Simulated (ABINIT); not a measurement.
Input and output of a self-consistent single point for zincblende AlN with one atom displaced (R3m, 2 atoms in the cell) (ABINIT).

Method: PBEsol, norm-conserving pseudopotentials (PseudoDojo nc-sr-04 PBEsol standard) (plane waves; ABINIT).

The change in words: lattice scaled by 0.98; ngkpt: 6 6 6 → 9 9 9. Reference geometry:
```
CELL_PARAMETERS angstrom
      0.00000     2.20095     2.20095
      2.20095     0.00000     2.20095
      2.20095     2.20095     0.00000
ATOMIC_POSITIONS crystal
  Al 0.00656 0.00656 0.00656
  N  0.25000 0.25000 0.25000
```

Reference input (self-consistent single point, DFT, PBEsol, plane waves, norm-conserving pseudopotentials (PseudoDojo nc-sr-04 PBEsol standard)): pseudos = [Al.upf, N.upf]; ecut = 42 Ha; ixc = -116133; occopt = 3; tsmear = 0.05 eV; ngkpt = 6 6 6; nshiftk = 1; shiftk = 0 0 0; potentials = PseudoDojo nc-sr-04 PBEsol standard; nband = 9; kptopt = 1; nstep = 60. This run's input differs from it in these lines:

```diff
@@ -3,3 +3,3 @@
 pseudos "Al.upf, N.upf"
-acell 3.1126133401 3.1126133401 3.1126133401 Angstrom
+acell 3.0503610733 3.0503610733 3.0503610733 Angstrom
 rprim
@@ -21,3 +21,3 @@
 kptopt 1
-ngkpt 6 6 6
+ngkpt 9 9 9
 nshiftk 1
```

Log, with long lists cut:

```
--- !BeginCycle
solver: {iscf: 7, nstep: 60, nline: 4, wfoptalg: 0, }
tolerances: {tolvrs: 1.00E-12, }
...

     iter   Etot(hartree)      deltaE(h)  residm     vres2
 ETOT  1  -12.601245651129    -1.260E+01 1.086E-01 7.464E+02
 ETOT  2  -12.646968069983    -4.572E-02 2.188E-02 5.568E+02
 ETOT  3  -12.761401717171    -1.144E-01 4.765E-03 1.293E+00
 ETOT  4  -12.761586487442    -1.848E-04 1.038E-03 1.304E-02
 ETOT  5  -12.761587733345    -1.246E-06 1.297E-04 7.444E-04
   [... 2 lines left out ...]
 ETOT  8  -12.761587837805    -7.460E-11 1.648E-05 1.800E-08
 ETOT  9  -12.761587837809    -3.267E-12 9.667E-06 1.327E-09
 ETOT 10  -12.761587837809    -5.116E-13 1.390E-05 5.652E-12
 ETOT 11  -12.761587837809    -9.059E-14 7.772E-06 1.154E-14
 At SCF step   11       vres2   =  1.15E-14 < tolvrs=  1.00E-12 =>converged.

 Cartesian components of stress tensor (hartree/bohr^3)
  sigma(1 1)= -3.35032581E-04  sigma(3 2)= -1.00189216E-04
  sigma(2 2)= -3.35032581E-04  sigma(3 1)= -1.00189216E-04
  sigma(3 3)= -3.35032581E-04  sigma(2 1)= -1.00189216E-04

 ----iterations are completed or convergence reached----

 reduced coordinates (array xred) for    2 atoms
       0.006558000000      0.006558000000      0.006558000000
       0.250000000000      0.250000000000      0.250000000000
 cartesian forces (eV/Angstrom) at end:
    1     -0.52779130119439    -0.52779130119439    -0.52779130119439
    2      0.52779130119439     0.52779130119439     0.52779130119439
 frms,max,avg= 5.2779130E-01 5.2779130E-01   1.174E-08  1.174E-08  1.174E-08 e/A
   [... lines left out ...]
 Fermi (or HOMO) energy (eV) =   7.80822   Average Vxc (eV)= -11.05979
   [... lines left out ...]
total_energy        : -1.27615878378091E+01
total_energy_eV     : -3.47260465317732E+02
band_energy         :  2.74091608565437E-01
...

-Cartesian components of stress tensor (GPa)         [Pressure=  9.8570E+00 GPa]
- sigma(1 1)= -9.85699718E+00  sigma(3 2)= -2.94766802E+00
- sigma(2 2)= -9.85699718E+00  sigma(3 1)= -2.94766802E+00
- sigma(3 3)= -9.85699718E+00  sigma(2 1)= -2.94766802E+00

 Calculation completed.
```

The run converged in 11 iterations. Against the reference run the free energy goes up by 11.2 meV/atom, the pressure goes from -3.02 to 9.86 GPa, the largest force goes from 0.785 to 0.914 eV/Å and the gap on the mesh goes from 3.101 to 3.324 eV.

The starting cell has typed, rounded lattice constants, without a prior relaxation at this level. Its lattice was rescaled by up to half a per cent. One atom was moved a little off its site on purpose. For this run, on top of that: lattice scaled by 0.98. With a pressure of about 10 GPa the cell is away from its equilibrium volume at this level. Another mesh or the band path of this cell gives a smaller gap, so this value is not converged in the mesh: zincblende AlN has its conduction-band minimum at X, which the 6 6 6 mesh contains and the 9 9 9 mesh misses. The rise of the gap against the reference run therefore can't be read as an effect of compression.

Cost on one core of a shared machine: roughly 50 s.
